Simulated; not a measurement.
NH3 on the 1x1 (111) surface of fcc Ir, one in a 2x2 cell, energies for each (26.0 Å²). Energies are against NH3(g), without zero-point or thermal terms; each row is named by its start.

Computed with PBE (plane waves to 420 eV, PAW).

Model: slab of 16 Ir atoms (20 atoms with the NH3), 6.6 Å thick at the start under the adsorbate (thin: gaps and levels are the slab's own), 6x6x1 mesh, Fermi-Dirac 0.1 eV, dipole correction, 8 atoms held, the rest relaxed; each run with such symmetry as its start has; no spin, no spin-orbit, no U, no dispersion correction.

A negative adsorption energy means that the adsorbate is more stable on the surface than in its reference. Starts that drift may end in the same place. The two hollow starts keep a threefold axis, which bars the molecule from sliding sideways, so their rows needn't be true minima; the bridge start had no such symmetry and slid to the top site. Heights count from the host atoms within 0.3 Å of the top one.

```csv
starting site,E_ads (eV),height (Å),nearest host atom (Å),bonded to,Δ work function (eV),lateral drift (Å)
top Ir,-0.73,2.22,Ir 2.17,Ir,-2.90,0.0
hollow Ir-Ir-Ir over Ir at depth 2.2 Å,0.01,3.33,Ir 3.69,none within bonding distance,-2.00,0.0
hollow Ir-Ir-Ir over Ir at depth 4.4 Å,0.01,3.39,Ir 3.74,none within bonding distance,-1.99,0.0
bridge Ir-Ir (span 2.7 Å),-0.73,2.22,Ir 2.17,Ir,-2.90,1.4
```
